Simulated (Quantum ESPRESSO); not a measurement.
Output of a Quantum ESPRESSO run (abridged):

```
     G-vector sticks info
     --------------------
     sticks:   dense  smooth     PW     G-vecs:    dense   smooth      PW
     Sum         721     721    199               131953   131953   20303

     bravais-lattice index     =            4
     lattice parameter (alat)  =       5.5244  a.u.
     unit-cell volume          =    1246.6959 (a.u.)^3
     number of atoms/cell      =            8
     number of atomic types    =            3
     number of electrons       =        66.00
     number of Kohn-Sham states=           40
     kinetic-energy cutoff     =      85.0000  Ry
     charge density cutoff     =     340.0000  Ry
     scf convergence threshold =      1.0E-11
     mixing beta               =       0.4000
     number of iterations used =            8  local-TF  mixing
     Exchange-correlation= REVPBE
                           (   1   4   4   4   0   0   0)

     crystal axes: (cart. coord. in units of alat)
               a(1) = (   1.000000   0.000000   0.000000 )
               a(2) = (  -0.500000   0.866025   0.000000 )
               a(3) = (   0.000000   0.000000   8.538191 )

     reciprocal axes: (cart. coord. in units 2 pi/alat)
               b(1) = (  1.000000  0.577350 -0.000000 )
               b(2) = (  0.000000  1.154701  0.000000 )
               b(3) = (  0.000000 -0.000000  0.117121 )

     ./Al.upf
     Pseudo is Norm-conserving + core correction, Zval =  3.0
     Using radial grid of 1876 points,  6 beta functions with:

     ./V.upf
     Pseudo is Norm-conserving + core correction, Zval = 13.0
     Using radial grid of 1536 points,  6 beta functions with:

     ./C.upf
     Pseudo is Norm-conserving + core correction, Zval =  4.0
     Using radial grid of 1248 points,  4 beta functions with:

     atomic species   valence    mass     pseudopotential
     Al                3.00    26.98150     Al( 1.00)
     V                13.00    50.94150     V ( 1.00)
     C                 4.00    12.01100     C ( 1.00)

      6 Sym. Ops. (no inversion) found

   Cartesian axes

     site n.     atom                  positions (alat units)
         1        Al     tau(   1) = (   0.0000000   0.5773503   2.3944674  )
         2        Al     tau(   2) = (   0.5000000   0.2886751   4.6358280  )
         3        V      tau(   3) = (   0.0000000   0.5773503   3.9023632  )
         4        V      tau(   4) = (   0.5000000   0.2886751   3.1279236  )
         5        V      tau(   5) = (   0.5000000   0.2886751   6.1437238  )
         6        V      tau(   6) = (   0.0000000   0.5773503   5.3692842  )
         7        C      tau(   7) = (   0.0000000   0.0000000   5.7565083  )
         8        C      tau(   8) = (   0.0000000   0.0000000   3.5151477  )

     number of k points=     8  Marzari-Vanderbilt smearing, width (Ry)=  0.0073
                       cart. coord. in units 2pi/alat
        k(    1) = (   0.0000000   0.0000000   0.0000000), wk =   0.0408163
        k(    2) = (   0.0000000   0.1649572   0.0000000), wk =   0.2448980
        k(    3) = (   0.0000000   0.3299144   0.0000000), wk =   0.2448980
        k(    4) = (   0.0000000   0.4948717   0.0000000), wk =   0.2448980
        k(    5) = (   0.1428571   0.2474358   0.0000000), wk =   0.2448980
        k(    6) = (   0.1428571   0.4123930   0.0000000), wk =   0.4897959
        k(    7) = (   0.1428571   0.5773503   0.0000000), wk =   0.2448980
        k(    8) = (   0.2857143   0.4948717   0.0000000), wk =   0.2448980

     Dense  grid:   131953 G-vectors     FFT dimensions: (  36,  36, 288)

     Initial potential from superposition of free atoms

     starting charge      65.9908, renormalised to      66.0000

     negative rho (up, down):  6.986E-06 0.000E+00

     Self-consistent Calculation

     iteration #  1     ecut=    85.00 Ry     beta= 0.40
     Davidson diagonalization with overlap
     ethr =  1.00E-02,  avg # of iterations =  2.0

     negative rho (up, down):  2.512E-08 0.000E+00

     total energy              =    -624.13093164 Ry
     estimated scf accuracy    <       7.56643633 Ry

     iteration #  2     ecut=    85.00 Ry     beta= 0.40
     Davidson diagonalization with overlap
     ethr =  1.00E-02,  avg # of iterations =  1.0

     total energy              =    -624.11700771 Ry
     estimated scf accuracy    <       3.10244093 Ry

     iteration #  3     ecut=    85.00 Ry     beta= 0.40
     Davidson diagonalization with overlap
     ethr =  4.70E-03,  avg # of iterations =  1.0

     total energy              =    -623.80448835 Ry
     estimated scf accuracy    <       1.67759743 Ry

   [... 37 blocks of this kind left out ...]

     iteration # 41     ecut=    85.00 Ry     beta= 0.40
     Davidson diagonalization with overlap
     ethr =  1.00E-13,  avg # of iterations =  2.5

     total energy              =    -624.13215189 Ry
     estimated scf accuracy    <          1.2E-11 Ry

     iteration # 42     ecut=    85.00 Ry     beta= 0.40
     Davidson diagonalization with overlap
     ethr =  1.00E-13,  avg # of iterations =  1.5

     End of self-consistent calculation

          k = 0.0000 0.0000 0.0000 ( 16453 PWs)   bands (ev):

   -59.2231 -59.2165 -59.1631 -59.1510 -33.2902 -33.2268 -32.9608 -32.9167
   -32.8983 -32.8983 -32.8817 -32.8817 -32.8332 -32.8332 -32.7794 -32.7794
    -7.2611  -7.1426  -3.5595  -3.2081  -0.9372  -0.3896   2.0708   2.0708
     2.1424   2.1424   2.6370   3.1692   4.3724   4.5808   4.9668   4.9968
     4.9968   5.0918   5.0918   5.8091   5.8091   5.9066   5.9066   6.5731

          k = 0.0000 0.1650 0.0000 ( 16422 PWs)   bands (ev):

   -59.2132 -59.2061 -59.1572 -59.1444 -33.2741 -33.2107 -32.9779 -32.9759
   -32.9310 -32.9165 -32.9077 -32.8985 -32.8839 -32.8435 -32.8316 -32.7907
    -6.9519  -6.8491  -3.1156  -2.8200  -0.4869   0.0016   1.3541   1.5439
     2.1088   2.1706   2.9675   3.3502   4.3249   4.4593   4.6292   4.7454
     5.0461   5.2526   5.3359   5.4994   5.7574   5.8578   5.8969   6.6848

   [... 6 blocks of this kind left out ...]

     the Fermi energy is     5.2685 ev

!    total energy              =    -624.13215189 Ry
     estimated scf accuracy    <          3.0E-12 Ry
     smearing contrib. (-TS)   =      -0.00076520 Ry
     internal energy E=F+TS    =    -624.13138668 Ry

     The total energy is F=E-TS. E is the sum of the following terms:
     one-electron contribution =   -4481.98127355 Ry
     hartree contribution      =    2248.97031091 Ry
     xc contribution           =    -104.51615978 Ry
     ewald contribution        =    1713.39573573 Ry

     convergence has been achieved in  42 iterations

     Forces acting on atoms (cartesian axes, Ry/au):

     atom    1 type  1   force =     0.00000000   -0.00000000   -0.00150871
     atom    2 type  1   force =     0.00000000    0.00000000   -0.00528812
     atom    3 type  2   force =     0.00000000    0.00000000   -0.00875783
     atom    4 type  2   force =     0.00000000    0.00000000    0.00588236
     atom    5 type  2   force =     0.00000000    0.00000000   -0.04643619
     atom    6 type  2   force =     0.00000000    0.00000000    0.02373133
     atom    7 type  3   force =     0.00000000    0.00000000    0.03077446
     atom    8 type  3   force =     0.00000000    0.00000000    0.00160270

     Total force =     0.061731     Total SCF correction =     0.000006

          total   stress  (Ry/bohr**3)                   (kbar)     P=      -17.65
  -0.00013727   0.00000000   0.00000000          -20.19        0.00        0.00
   0.00000000  -0.00013727   0.00000000            0.00      -20.19        0.00
   0.00000000   0.00000000  -0.00008539            0.00        0.00      -12.56

   JOB DONE.
```

Problem. What input produced this log?

Solution. Other spellings and defaults could give the same log, and not every line can be read from it. The input that was run (DFT, revPBE, plane waves, PseudoDojo standard norm-conserving (PBE) pseudopotentials):

```fortran
&control
    calculation = 'scf'
    prefix = 'scf'
    outdir = './tmp/'
    pseudo_dir = './'
    tprnfor = .true.
    tstress = .true.
/
&system
    ibrav = 4
    celldm(1) = 5.524436842
    celldm(3) = 8.53819117756
    nat = 8
    ntyp = 3
    ecutwfc = 85
    occupations = 'smearing'
    smearing = 'cold'
    degauss = 0.0073499
    input_dft = 'revpbe'
/
&electrons
    conv_thr = 1.0e-11
    mixing_beta = 0.4
    mixing_mode = 'local-TF'
/
ATOMIC_SPECIES
Al    26.9815  Al.upf
V     50.9415  V.upf
C     12.0110  C.upf
ATOMIC_POSITIONS alat
Al    0.000000000    0.577350269    2.394467410
Al    0.500000000    0.288675135    4.635827976
V     0.000000000    0.577350269    3.902363201
V     0.500000000    0.288675135    3.127923647
V     0.500000000    0.288675135    6.143723767
V     0.000000000    0.577350269    5.369284213
C     0.000000000    0.000000000    5.756508259
C     0.000000000    0.000000000    3.515147693
K_POINTS automatic
7 7 1  0 0 0
```

The starting cell comes from a database of computed structures (which also holds hypothetical and non-ambient phases and stackings), without a prior relaxation at this level. The slab is cut from that crystal, and its faces are unrelaxed. Its lattice was rescaled in the plane by a random factor within 2.5 % of one. Spin polarisation is off. The two faces of this cut differ, and no dipole correction was used. Forces in this geometry exceed 1 eV/Å.
